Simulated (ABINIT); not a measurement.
```
Bi
1.0
    4.14499    -2.26363     0.00000
    4.14499     2.26363     0.00000
    2.90880     0.00000     3.72073
Bi
2
Cartesian
  2.66796   0.00000   0.88642
  8.57827   0.00000   2.85008
```

Method of the run: PBEsol, norm-conserving pseudopotentials (PseudoDojo nc-sr-04 PBEsol standard) (plane waves; ABINIT).

The set-up and first iterations of an ABINIT log for Bi (R-3m, 2 atoms in the cell):

```
 Symmetries : space group P1 (#  1); Bravais aP (primitive triclinic)

 -outvars: echo values of preprocessed input variables --------
            acell      8.9248187664E+00  8.9248187664E+00  8.9248187664E+00 Bohr
             ecut      3.30008942E+01 Hartree
           enunit           2
              ixc     -116133
           kptopt           2
         kptrlatt        4    0    0      0    4    0      0    0    4
          kptrlen      3.42210481E+01
            natom           2
            nband          15
            ngfft          48      48      48
             nkpt          36
            nstep          50
             nsym           1
           ntypat           1
           occopt           7
            rprim      8.7765325100E-01 -4.7929612050E-01 -3.7400000000E-08
                       8.7765325100E-01  4.7929612050E-01 -3.7400000000E-08
                       6.1590438680E-01  0.0000000000E+00  7.8782091010E-01
          spgroup           1
           toldfe      1.00000000E-09 Hartree
           tsmear      3.67493000E-03 Hartree
            typat      1  1
             xred      2.3823699895E-01  2.3823699895E-01  2.3823699894E-01
                       7.6599999661E-01  7.6599999661E-01  7.6599999660E-01
            znucl       83.00000

== DATASET  1 ==================================================================

 Real(R)+Recip(G) space primitive vectors, cartesian coordinates (Bohr,Bohr^-1):
 R(1)=  7.8328962 -4.2776310 -0.0000003  G(1)=  0.0638333 -0.1168871 -0.0499038
 R(2)=  7.8328962  4.2776310 -0.0000003  G(2)=  0.0638333  0.1168871 -0.0499038
 R(3)=  5.4968350  0.0000000  7.0311588  G(3)=  0.0000000  0.0000000  0.1422241
 Unit cell volume ucvol=  4.7117540E+02 bohr^3
 Angles (23,13,12)=  5.72788812E+01  5.72788812E+01  5.72788812E+01 degrees

 getcut: wavevector=  0.0000  0.0000  0.0000  ngfft=  48  48  48
         ecut(hartree)=     33.001   => boxcut(ratio)=   2.07977

12 -116133 3 -1 1474                          pspcod,pspxc,lmax,lloc,mmax
     nproj     2     2     2     2

   2.58567309E+03                                ecore*ucvol(ha*bohr**3)

_setup2: Arith. and geom. avg. npw (full set) are    4265.141    4265.132
--- !BeginCycle
solver: {iscf: 7, nstep: 50, nline: 4, wfoptalg: 0, }
tolerances: {toldfe: 1.00E-09, }
...

     iter   Etot(hartree)      deltaE(h)  residm     vres2
 ETOT  1  -162.54331789720    -1.625E+02 6.994E-01 1.274E+01
 ETOT  2  -163.35979349716    -8.165E-01 9.330E-02 9.908E+00
 ETOT  3  -163.36213525917    -2.342E-03 6.381E-03 1.811E+00
 ETOT  4  -163.36234361983    -2.084E-04 1.075E-04 3.989E-01
 ETOT  5  -163.36239584078    -5.222E-05 1.008E-05 8.617E-03
```

Question: How does the run end?

Answer: The run ended unconverged after 50 iterations. It gives no final result for the task that was set. The log goes on:

```
   [... 41 lines left out ...]
 ETOT 47  -163.36242165050    -1.645E-07 5.910E-06 9.662E-03
 ETOT 48  -163.36242198467    -3.342E-07 4.920E-06 1.073E-02
 ETOT 49  -163.36242260906    -6.244E-07 5.831E-06 9.229E-03
 ETOT 50  -163.36242299148    -3.824E-07 4.871E-06 9.548E-03

 Cartesian components of stress tensor (hartree/bohr^3)
  sigma(1 1)=  3.54730624E-05  sigma(3 2)=  2.24052530E-07
  sigma(2 2)=  1.77213373E-05  sigma(3 1)=  4.82384454E-06
  sigma(3 3)=  2.31721087E-05  sigma(2 1)=  8.33482530E-09
 scprqt:  WARNING -
  nstep=   50 was not enough SCF cycles to converge;
  maximum energy difference=  3.824E-07 exceeds toldfe=  1.000E-09

 ----iterations are completed or convergence reached----

 reduced coordinates (array xred) for    2 atoms
       0.238236998947      0.238236998947      0.238236998940
       0.765999996610      0.765999996610      0.765999996598
 cartesian forces (eV/Angstrom) at end:
    1     -0.23875356800074    -0.00345733420409    -0.08057953816740
    2      0.23875356800074     0.00345733420409     0.08057953816740
 frms,max,avg= 1.4549717E-01 2.3875357E-01  -1.942E-04 -1.356E-04 -7.677E-06 e/A
 length scales=  8.924818766447  8.924818766447  8.924818766447 bohr
              =  4.722810682000  4.722810682000  4.722810682000 angstroms
 Fermi (or HOMO) energy (hartree) =   0.18614   Average Vxc (hartree)=  -0.36895
 Eigenvalues (hartree) for nkpt=  36  k points:
 prteigrs : prtvol=0 or 1, do not print more k-points.

   [... lines left out ...]
 Fermi (or HOMO) energy (eV) =   5.06517   Average Vxc (eV)= -10.03975
   [... lines left out ...]
internal            : -1.63362422991479E+02
'-kT*entropy'       : -5.02628324510383E-16
total_energy        : -1.63362422991479E+02
total_energy_eV     : -4.44531760032082E+03
band_energy         : -1.33633646125641E+01
...

-Cartesian components of stress tensor (GPa)         [Pressure= -7.4893E-01 GPa]
- sigma(1 1)=  1.04365335E+00  sigma(3 2)=  6.59185191E-03
- sigma(2 2)=  5.21379657E-01  sigma(3 1)=  1.41922382E-01
- sigma(3 3)=  6.81746862E-01  sigma(2 1)=  2.45218985E-04

 Calculation completed.
```

The starting cell has typed, rounded lattice constants, without a prior relaxation at this level. Its lattice was rescaled by up to half a per cent. One atom was moved a little off its site on purpose.

The run was DFT, PBEsol, plane waves, norm-conserving pseudopotentials (PseudoDojo nc-sr-04 PBEsol standard). Main settings of its input:

- pseudos = [Bi.upf]
- ecut = 898 eV
- ixc = -116133
- occopt = 7
- tsmear = 0.00367493 Ha
- ngkpt = 4 4 4
- nshiftk = 1
- shiftk = 0 0 0
- potentials = PseudoDojo nc-sr-04 PBEsol standard
- nband = 15
- kptopt = 2
- nstep = 50
